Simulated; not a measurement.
## Rock-salt ZnSe (model structure) (like a known high-pressure phase)

The numbers are results of r²SCAN (plane waves, PAW), not measurements.

Numerical settings: plane-wave cutoff 500 eV, 14×14×14 k mesh, Fermi–Dirac smearing 0.05 eV, scalar-relativistic PAW data made under PBE.

Cell (relaxed at this level):

ZnSe is taken in the cubic space group Fm-3m (No. 225), the rock salt structure, Pearson symbol cF8. Lattice parameters: a = 5.316 Å, b = 5.316 Å, c = 5.316 Å, α = 90.00°, β = 90.00°, γ = 90.00°. Zn on 4a is coordinated by 6 Se at 2.658 Å (octahedral). Se on 4b has 6 Zn at 2.658 Å (octahedral). (Neighbours: up to the widest gap in distance over summed covalent radii, below 1.35, at either atom; cation-cation and far metal-metal contacts left out.)
(The calculation used a cell of 2 atoms; values per cell refer to that cell.)

band gap: zero (no gap)

Spin–orbit coupling is not included.

The computed numbers hold no vibrational or temperature effects.

The result took roughly 30 core-seconds.

A model structure was made by putting elements into a prototype or built by hand; it is no filed structure, need not be a known phase, and can be a saddle point held by its symmetry.
